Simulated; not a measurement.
ZnO-ML on ZnO-ML on ZnO-ML on ZnO-ML (facing O atop Zn and Zn atop O, held by symmetry; ZnO-ML a predicted or substrate-bound sheet, here free), space group P-3m1.

The geometry comes from a PBE+D3(BJ) relaxation.

```
CELL_PARAMETERS angstrom
      3.27111     0.00000     0.00000
     -1.63556     2.83287     0.00000
      0.00000     0.00000    28.05000
ATOMIC_POSITIONS crystal
  Zn 0.33333 0.66667 0.37018
  O  0.66667 0.33333 0.36811
  Zn 0.66667 0.33333 0.45614
  O  0.33333 0.66667 0.45653
  Zn 0.33333 0.66667 0.54386
  O  0.66667 0.33333 0.54347
  Zn 0.66667 0.33333 0.62982
  O  0.33333 0.66667 0.63189
```

All values below come from PBE+D3(BJ) with spin-orbit coupling (plane waves to 420 eV, PAW). PBE gaps are too small against experiment. Its k-point mesh 12×12×1, Fermi–Dirac width 0.01 eV. A dipole correction is on.

Q: List the levels next to the gap at Γ of this 1×1 cell's zone, from the top of the valence band (the table ends after a fixed count of bands, which can cut a degenerate set).

A: 
```
band  E − E_v (eV)
----  ------------
v8          -0.117
v7          -0.117
v6          -0.083
v5          -0.083
v4          -0.035
v3          -0.035
v2           0.000
v1           0.000
c1           1.201
c2           1.201
c3           2.114
c4           2.114
c5           3.364
c6           3.364
c7           4.390
c8           4.390
```
